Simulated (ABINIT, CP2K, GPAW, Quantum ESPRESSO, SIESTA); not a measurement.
**Code comparison for NiAl (Pm-3m, 2 atoms in the cell)**

Self-consistent single point.

```xyz
2
Lattice="2.8900 0.0000 0.0000 0.0000 2.8900 0.0000 0.0000 0.0000 2.8900" Properties=species:S:1:pos:R:3 pbc="T T T"
Al     1.4450     1.4450     1.4450
Ni     0.0000     0.0000     0.0000
```

Shared settings, as Quantum ESPRESSO writes them: occupations = smearing; smearing = fd; degauss = 0.0073499 Ry; K_POINTS = automatic 9 9 9 0 0 0. Potentials and cutoffs stand in the table.

```csv
code,model,pressure (GPa),cutoff
GPAW,"PBEsol, GPAW PAW datasets PBEsol (made by gpaw-setup)",-3.65,800 eV
ABINIT,"PBEsol, PAW (JTH v2.0 PBE PAW, files made for PBE)",-9.93,60 Ry
Quantum ESPRESSO,"PBEsol, SSSP 1.1.2 efficiency (PBE) pseudopotentials",-4.54,50 Ry
SIESTA,"GGA PBEsol, numerical atomic orbitals TZP, PseudoDojo PBEsol standard norm-conserving potentials (rewritten from UPF to PSML)",-6.01,grid 350 Ry
CP2K,"PBEsol, GPW, DZVP-MOLOPT-SR-GTH basis, GTH-PBE potentials (GTH_POTENTIALS)",-3.17,grid 600 Ry
```

On GPAW's run: spin polarisation is off.

The spread over the programs that give each value: pressure within 6.76 GPa.

SIESTA and CP2K use small atom-centred bases, whose incompleteness enters pressures, forces and empty levels differently from a plane-wave cutoff. In the pressure, ABINIT (by 5.38), SIESTA (by 1.47) and CP2K (by 1.37) lie more than 1 GPa from the median of the plane-wave programs. ABINIT warned in this run that its PAW files were made for another functional than the one set. Its pressure stands far from all the others, sets most of the spread, and shouldn't be taken as PBEsol's value for NiAl or as a usual difference between codes.

The starting cell has typed, rounded lattice constants, without a prior relaxation at this level.

Left out of this page: Elk and FLEUR (not drawn, or without a comparable value).
